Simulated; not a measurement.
Consider the following.

End structure of the (210) surface of zinc-blende GaAs in its 1x1 cell (cut with top plane Ga, bottom plane Ga), relaxed from an ideal cut (the real face may reconstruct), outermost plane spacing 0.64 Å in the ideal cut (one of several cuts of this face), with 1 Ga a cell over the bulk's ratio (in the relaxation As ended outermost):

```xyz
19
Lattice="5.7457 0.0000 0.0000 -2.8728 6.4238 0.0000 0.0000 0.0000 28.0000" Properties=species:S:1:pos:R:3 pbc="T T T"
Ga     0.8226     3.4016     8.9095
As     1.4213     5.8724     8.6252
Ga     2.7843     1.2739     9.5770
As    -1.4835     3.2470    10.0648
Ga     2.7422     5.2366    10.6515
As     1.2945     0.6621    11.4812
Ga    -0.1591     2.5927    12.0890
As     1.3546     4.5088    12.6608
Ga     2.7640    -0.0316    13.3745
As     4.1621     1.9276    14.0024
Ga     2.7650     3.8898    14.6236
As    -1.5188     5.7717    15.3399
Ga    -0.1585     1.2645    15.9151
As     1.2972     3.1944    16.5179
Ga    -0.1271     5.0442    17.3442
As     4.2644     0.6060    17.9446
Ga     2.7995     2.5914    18.4106
As    -1.4349     4.3956    19.3773
Ga     0.8293     0.4387    19.0908
```

Set-up: 19 atoms, As9Ga10, 11.6 Å thick at the start; mesh 5x4x1; 0.025 eV smearing; dipole correction on; all atoms relaxed; no symmetry held; spin-polarised from one start with parallel moments (other orders not tried), no spin-orbit, no U. The slab shows no gap over 0.04 eV on its mesh. The starting moment vanished.

Problem. Give the ionisation potential (bulk valence edge below the top vacuum level) at the level the program with PBE.

Solution. 4.67 eV

Problem. Estimate the work function of the top face that PBE returns for this input.

Solution. 4.85 eV. This is more than the ionisation potential, so the Fermi level lies below the bulk valence edge as lined up by the potential in the slab's middle. A thick crystal would not keep it there: both values are for this thin slab and not converged with thickness.
